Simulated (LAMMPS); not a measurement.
System: a melt made from SiO2 (quartz), 1080 atoms, at 3000 K and 0 GPa, brought to that temperature within a few picoseconds.

All values are model results, not measurements: classical MD, pair style vashishta, file SiO.1990.vashishta; code LAMMPS.

* **state found**: liquid
* **density**: 2.375 ± 0.003 g/cm³
* **volume per atom**: 14.01 ± 0.02 Å³
* **enthalpy per atom**: -8.152 ± 0.008 eV
* **first peak of g(r), O-Si**: 1.61 Å, height 10.5
* **coordination number of O by Si**: 1.98 (counted to 2.46 Å)
* **coordination number of Si by O**: 3.95 (counted to 2.46 Å)
* **most common O-Si-O angle**: in the 3° bin centred on 106.5° (mean of all 109°)
* **most common Si-O-Si angle**: in the 3° bin centred on 139.5° (mean of all 141°)
* **mean frequency of the velocity spectrum**: 18.2 THz
* **cost**: around 60 core-minutes (rough)

Potential: file SiO.1990.vashishta of the LAMMPS distribution; its header cites P. Vashishta, R. K. Kalia, J. P. Rino, and I. Ebbsjo, Phys. Rev. B 41, 12197 (1990).

Caution: enthalpy drifts during the constant-pressure average: a transition or slow ageing; fluctuation values are void. Caution: a run this short can hold a crystal over, or a liquid under, the potential's melting point.

States go by the mean squared displacement: a species diffuses where it passes 1.5 Å², still rises and gives D over 1e-6 cm²/s; a crystal has left its structure where atoms lie 0.35 Å off their sites on average or a cubic box changes its shape by 3 %.

Uncertainties are statistical and leave out the potential's own error.

```
t (ps)  MSD (Å²), O  MSD (Å²), Si
------  -----------  ------------
0.1000        0.511         0.326
0.2000        0.670         0.456
0.3000        0.698         0.481
0.4000        0.695         0.478
0.5000        0.686         0.478
0.6000        0.694         0.480
0.7000        0.710         0.499
0.8000        0.739         0.520
0.9000        0.754         0.535
1.100         0.796         0.575
1.300         0.834         0.603
1.500         0.860         0.629
1.700         0.898         0.659
2.000         0.939         0.695
2.300         0.987         0.737
2.700          1.04         0.782
3.200          1.12         0.851
3.700          1.17         0.887
4.300          1.26         0.965
5.000          1.35          1.04
5.800          1.47          1.13
6.800          1.60          1.24
7.900          1.74          1.34
9.200          1.92          1.48
10.70          2.11          1.62
12.50          2.36          1.81
14.50          2.63          2.01
16.90          2.97          2.28
19.60          3.34          2.57
22.80          3.79          2.93
26.60          4.30          3.30
30.90          4.89          3.77
36.00          5.59          4.35
```

```tsv
frequency (THz)	spectral density (1/THz), total	spectral density (1/THz), O	spectral density (1/THz), Si
0.3550	0.0019	0.0011	0.0008
1.774	0.0204	0.0127	0.0077
3.194	0.0324	0.0209	0.0115
4.613	0.0352	0.0238	0.0114
6.033	0.0335	0.0227	0.0108
7.452	0.0330	0.0224	0.0106
8.872	0.0332	0.0227	0.0106
10.29	0.0338	0.0227	0.0111
11.71	0.0337	0.0223	0.0114
13.13	0.0354	0.0235	0.0119
14.55	0.0360	0.0232	0.0128
15.97	0.0366	0.0235	0.0132
17.39	0.0356	0.0222	0.0134
18.81	0.0340	0.0212	0.0128
20.23	0.0323	0.0198	0.0125
21.65	0.0291	0.0178	0.0113
23.07	0.0248	0.0154	0.0094
24.49	0.0196	0.0124	0.0073
25.91	0.0150	0.0101	0.0049
27.32	0.0133	0.0095	0.0038
28.74	0.0131	0.0097	0.0033
30.16	0.0139	0.0108	0.0031
31.58	0.0139	0.0109	0.0030
33.00	0.0145	0.0115	0.0029
34.42	0.0138	0.0112	0.0026
35.84	0.0121	0.0098	0.0023
37.26	0.0098	0.0079	0.0019
38.68	0.0080	0.0065	0.0015
40.10	0.0060	0.0048	0.0013
41.52	0.0046	0.0037	0.0010
42.94	0.0037	0.0029	0.0008
44.36	0.0030	0.0023	0.0007
45.78	0.0025	0.0019	0.0006
47.20	0.0021	0.0016	0.0005
48.62	0.0018	0.0014	0.0004
50.04	0.0016	0.0012	0.0004
51.45	0.0014	0.0011	0.0003
52.87	0.0012	0.0009	0.0003
54.29	0.0011	0.0009	0.0003
55.71	0.0010	0.0007	0.0003
57.13	0.0009	0.0007	0.0002
58.55	0.0008	0.0006	0.0002
59.97	0.0007	0.0005	0.0002
61.39	0.0006	0.0004	0.0002
62.81	0.0005	0.0004	0.0001
64.23	0.0005	0.0003	0.0001
65.65	0.0004	0.0003	0.0001
67.07	0.0003	0.0002	0.0001
68.49	0.0003	0.0002	0.0001
69.91	0.0003	0.0002	0.0001
```
